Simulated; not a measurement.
## A computed series for K3P: pressure series

Base system: K₃P (space group P6_3/mmc, No. 194; a = 5.675 Å, c = 10.034 Å).

Cell and atoms are relaxed at each pressure.

Method: r2SCAN, spin-orbit coupling left out.

| P (GPa) | V (Å³/atom) |
|---|---|
| -2.00 | 42.258 |
| -1.00 | 37.663 |
| 0.90 | 33.245 |
| 2.10 | 31.470 |
| 4.49 | 28.936 |
| 8.99 | 25.903 |
| 15.00 | 23.359 |
| 22.50 | 21.246 |
| 30.00 | 19.729 |

Fit a third-order Birch–Murnaghan equation of state.

Least squares on P(V) = (3B₀/2)[(V₀/V)^(7/3) − (V₀/V)^(5/3)]·[1 + (3/4)(B₀′ − 4)((V₀/V)^(2/3) − 1)] gives V₀ = 35.02 Å³/atom, B₀ = 16 GPa and B₀′ = 4.1.

Between the base and pressure 0.9 GPa the gap moves from 0.61 eV to 0.69 eV, a mean slope of 85 meV/GPa.

Load acts through the strain it causes; cell and atoms are relaxed under it. No phonon test of stability was made. Competing high-pressure phases were not computed.
